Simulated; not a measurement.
We consider MnP (Pnma, No. 62), described by r²SCAN (plane waves, PAW).

Settings: plane-wave cutoff 500 eV, 12×8×8 k mesh (along the axes of the cell as run), Fermi–Dirac smearing 0.05 eV, spin-polarised with parallel moments, scalar-relativistic PAW data made under PBE.

Cell (relaxed at this level):

MnP is taken in the orthorhombic space group Pnma (No. 62), Pearson symbol oP8. Lattice parameters: a = 5.158 Å, b = 3.216 Å, c = 5.797 Å, α = 90.00°, β = 90.00°, γ = 90.00°. Mn on 4c is coordinated by 6 P at 2.253–2.389 Å and 4 Mn at 2.657–2.774 Å. P on 4c has 6 Mn at 2.253–2.389 Å. (Neighbours: up to the widest gap in distance over summed covalent radii, below 1.35, at either atom; cation-cation and far metal-metal contacts left out.)

Task: Predict the magnetic moment (largest site, within a sphere).

Result: 
- magnetic moment (largest site, within a sphere): 1.75 μB

The run finds no gap.

Note: the magnetic order was assumed, not searched for or taken from measurement.

Moments are spin moments.

The computed numbers hold no vibrational or temperature effects.
